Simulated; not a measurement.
We consider SiO2 (C2/c, No. 15), described by PBE (PAW).

Numerical settings: plane-wave cutoff 500 eV, 8×8×6 k mesh (along the axes of the cell as run), Fermi–Dirac smearing 0.05 eV, scalar-relativistic PAW data made under PBE.

Cell (relaxed at this level):

```cif
data_O32Si16
_chemical_formula_sum 'Si16 O32'
_space_group_name_H-M_alt 'C2/c'
_space_group_IT_number 15
_space_group_name_Hall '-C 2yc'
_cell_length_a 7.26151
_cell_length_b 12.53386
_cell_length_c 7.24535
_cell_angle_alpha 90.000
_cell_angle_beta 120.012
_cell_angle_gamma 90.000
loop_
_space_group_symop_operation_xyz
  'x, y, z'
  '-x, -y, -z'
  '-x, y, -z+1/2'
  'x, -y, z+1/2'
  'x+1/2, y+1/2, z'
  '-x+1/2, -y+1/2, -z'
  '-x+1/2, y+1/2, -z+1/2'
  'x+1/2, -y+1/2, z+1/2'
loop_
_atom_site_label
_atom_site_type_symbol
_atom_site_symmetry_multiplicity
_atom_site_Wyckoff_symbol
_atom_site_fract_x
_atom_site_fract_y
_atom_site_fract_z
_atom_site_occupancy
Si1 Si 8 f 0.21716 0.09109 0.46124 1
Si2 Si 8 f 0.18100 0.35760 0.07332 1
O1 O 8 f 0.28138 0.46122 0.01712 1
O2 O 8 f 0.27174 0.35501 0.32936 1
O3 O 4 c 0.25000 0.25000 0.00000 1
O4 O 4 e 0.00000 0.13021 0.25000 1
O5 O 8 f 0.07714 0.63002 0.05508 1
```
(The calculation used a cell of 24 atoms; values per cell refer to that cell.)

### Question
Give the computed band gap.

### Answer

- band gap = 5.55 eV (on the SCF k mesh)

Note: the relaxation could not lower the start's symmetry, so the cell can be a saddle point above a distorted one.

Static lattice: no zero-point or thermal effects.
